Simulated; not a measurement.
Consider ZnS in the zinc blende structure (space group F-43m, No. 216; a = 5.443 Å).

(Cell as relaxed with PBE.)

Levels (PAW, earlier PAW set): PBE (420 eV, no spin-orbit coupling); PBEsol (420 eV, without spin-orbit coupling).

Each level relaxes its own structure.

| base | PBE | PBEsol |
|---|---|---|
| volume per atom | 20.16 Å³ | 19.22 Å³ |
| lattice parameter a | 5.443 Å | 5.357 Å |
| band gap | 2.01 eV | 2.08 eV |

One thing is altered: full substitution S → Pt; the structure is relaxed again.

| quantity | PBE | PBEsol |
|---|---|---|
| shortest interatomic distance | 2.455 Å | (withheld) |
| band gap | zero | (withheld) |

Predict the PBEsol column.


- shortest interatomic distance, PBEsol: 2.409 Å
- band gap, PBEsol: zero

PBE's shortest interatomic distance lies 0.046 Å above PBEsol's (1.9 %); the two agree on the band gap. Neither level is exact; PBEsol is the comparison here, not a measurement.

Spin-orbit coupling, missing from the scalar runs, can matter with Pt. Whether these cells are dynamically stable was not tested. As relaxed here, ZnPt is a hypothetical phase, not in the database extracts checked. The final runs are not spin-polarised.
